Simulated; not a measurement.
Input:

Host crystal: corundum, with a band gap (PBE, scalar-relativistic without spin-orbit coupling).

End structure of H2 on the 1x1 (01-12) surface of corundum (cut with top plane 2 O), one in a 1x1 cell, started at the site 'over O at depth 0.9 Å':

```xyz
32
Lattice="4.8088 0.0000 0.0000 0.0000 5.1816 0.0000 0.0000 0.0000 28.5000" Properties=species:S:1:pos:R:3 pbc="T T T"
O      3.1796     4.4207     9.7027
O      4.0335     1.8299     9.7027
Al     2.5476     0.9250    10.1170
Al    -0.1432     3.5158    10.1170
O      1.4614     2.4171    10.6262
O      0.9430     5.0079    10.6262
Al     2.3856     3.8731    11.4045
Al     0.0188     1.2823    11.4045
O      3.1467     0.5378    11.8614
O      4.0664     3.1286    11.8614
O      0.7477     1.3733    13.1516
O      1.6567     3.9641    13.1516
Al    -0.0028     3.1858    13.5471
Al     2.4071     0.5950    13.5471
O      3.8718     4.6424    14.2373
O      3.3411     2.0522    14.2356
Al    -0.0006     0.9157    14.9254
Al     2.4064     3.5059    14.9306
O      0.7468     2.7341    15.3236
O      1.6566     0.1412    15.3237
O      3.1458     3.5658    16.6125
O      4.0612     0.9806    16.5996
Al     2.3876     0.2270    17.0566
Al     0.0180     2.8287    17.0536
O      1.4640     1.6845    17.8168
O      0.9434     4.2827    17.8226
Al     2.5401     3.1770    18.3659
Al    -0.1373     0.5887    18.3190
O      3.1886     4.8718    18.7563
O      4.0499     2.2792    18.7627
H      1.1798     2.9412    20.1252
H      1.8591     3.0613    20.4574
```

Set-up: 32 atoms, 9.1 Å thick at the start under the adsorbate (thin: gaps and levels are the slab's own); mesh 4x4x1; 0.01 eV smearing; dipole correction on; 14 atoms held, the rest relaxed; no symmetry held; no spin, no spin-orbit, no U. At the end no host atom lies within bonding distance. In D3-corrected PBE it is, or lies within 0.03 eV of, the lowest of the starts that converged.

A negative adsorption energy means that the adsorbate is more stable on the surface than in its reference.

Task: What is the computed change of the step from the bottom to the top vacuum level, against the clean slab (unnamed code with PBE with D3(BJ) dispersion)?

Result: -0.55 eV

Task: Predict the adsorption energy against H2(g) from PBE with D3(BJ) dispersion.

Result: -23 kJ/mol

Task: What gap of the slab on its k-mesh does PBE with D3(BJ) dispersion give?

Result: 4.12 eV

Task: Give the highest filled level below the top vacuum level at the level PBE with D3(BJ) dispersion.

Result: 5.76 eV
